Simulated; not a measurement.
Start from NbN in the rock salt structure (space group Fm-3m, No. 225; a = 4.3801 Å).

One thing is altered: Al takes the place of Nb on all its sites; the structure is relaxed again.

Levels (PAW): PBEsol (420 eV, no spin-orbit coupling); r2SCAN (500 eV, spin-orbit coupling left out); HSE06 (420 eV, no spin-orbit coupling).

At the geometry relaxed with PBEsol, these levels gave the following band gaps, in shuffled order: (a) 5.47 eV, (b) 4.55 eV, (c) 6.02 eV.

Q: Match each gap to its level.

A: (a) r2SCAN; (b) PBEsol; (c) HSE06.

Single points use the geometry relaxed with PBEsol. HSE06 gaps are upper bounds (no full band path). No phonon test of stability was made. For AlN in this form, whether it has been made was not checked. All final runs are without spin polarisation. This is not the structure that AlN has at room temperature and ambient pressure.
